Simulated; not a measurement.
Take HgS (space group P3_221, No. 154; a = 4.140 Å, c = 9.409 Å; made of chains) as the base.

Method: PBEsol/PAW, scalar-relativistic without spin-orbit coupling, earlier PAW set.

For the base:

| Item | Result |
|---|---|
| Electron mass | 0.40 mₑ along c, 1.4 mₑ across (at Γ) |
| Shortest interatomic distance | 2.386 Å |

It is then changed as follows: every Hg is replaced by Pb; the structure is relaxed again.

Question: Estimate the effect on the gap character, electron mass and shortest interatomic distance.

Answer: The gap character comes out as direct at L; the electron mass goes from 0.40 mₑ along c, 1.4 mₑ across (at Γ) to 0.073 mₑ along k, 0.15 mₑ across (at L); the shortest interatomic distance rises by 0.565 Å, from 2.386 Å to 2.951 Å.

Spin-orbit coupling, missing from the scalar runs, can matter with Hg and Pb. Effective masses come from finite differences of ±0.01 Å⁻¹. Along k means along the line from Γ to the band edge. Stability against distortions was not tested. PbS (to Fm-3m) changed shape or symmetry markedly on relaxing and may have left the parent's structure type. No dispersion term is included in the PBEsol runs. Labels are those of the standard path for the cell's own space group.
